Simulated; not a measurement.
An input (plane-wave PAW DFT at the PBE level (420 eV), no spin-orbit coupling):

Input:
```yaml
crystal:
  lattice:
    - [0, 2.8806071359, 2.899619143]
    - [2.8806071359, 0, 2.899619143]
    - [2.8806071359, 2.8806071359, 0]
  atoms:
    - { symbol: Ge, position: [0, 0, 0] }
    - { symbol: Ge, position: [0.25, 0.25, 0.25] }
basis: { ecutwfc: 420, ecutrho_ratio: 4, xc_grid: 2, fft_grid_basis: typed }
kpoints: { mp_grid: { grid: [10, 10, 10] } }
hamiltonian:
  xc: pbe
  dispersion: none
  pseudopotentials: { kind: paw }
scf: { occupations: { method: fermi_dirac, width: 0.05 }, convergence: { dr2_threshold: 0.0000000002 } }
relax: { f_tol: 0.005, max_steps: 50 }
output: { forces: true, stress: true }
checkpoint: { write: state.ck, write_every: 1000 }
```

Task: Which symmetry and how many k-points will the program report, and about how many plane waves at Γ?

Result: Space group I41/amd (ITA 141) with 16 operations, k-points 102 of 1000, and 941 plane waves at Γ.

Task: And the final pressure?

Result: -0.37 GPa (compression positive).

A case with no gap was solved on a k-mesh chosen for an insulator, which is coarse for it. The cells carry an imposed strain or load. No phonon test of stability was made. The cell was made from Ge in the diamond structure (space group Fd-3m, No. 227) by this change: uniaxial strain ε_zz = +0.66 %.
